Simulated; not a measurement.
F on the 1x1 (0001) surface of TiB2 (cut with top plane Ti), one in a 2x2 cell, energies for each (31.9 Å²). Energies are against ½ F2(g), without zero-point or thermal terms; each row is named by its start.

Computed with PBE (plane waves to 420 eV, PAW).

Slab: 41 atoms, 9.6 Å thick at the start under the adsorbate (thin: gaps and levels are the slab's own); k 5x5x1, smearing 0.1 eV, dipole-corrected; 16 atoms held, the rest relaxed; each run with such symmetry as its start has; no spin, no spin-orbit, no U, no dispersion correction.

A negative adsorption energy means that the adsorbate is more stable on the surface than in its reference. Heights count from the host atoms within 0.3 Å of the top one.

```
starting site              E_ads (eV)  height (Å)  nearest host atom (Å)  bonded to  Δ work function (eV)  lateral drift (Å)
-------------------------  ----------  ----------  ---------------------  ---------  --------------------  -----------------
top Ti                          -4.49        1.94                Ti 1.81         Ti                  0.20                0.0
over B at depth 1.5 Å           -5.37        1.29                Ti 2.15       3 Ti                 -0.30                0.0
bridge Ti-Ti (span 3.0 Å)       -5.23        1.39                Ti 2.04       2 Ti                 -0.20                0.0
```
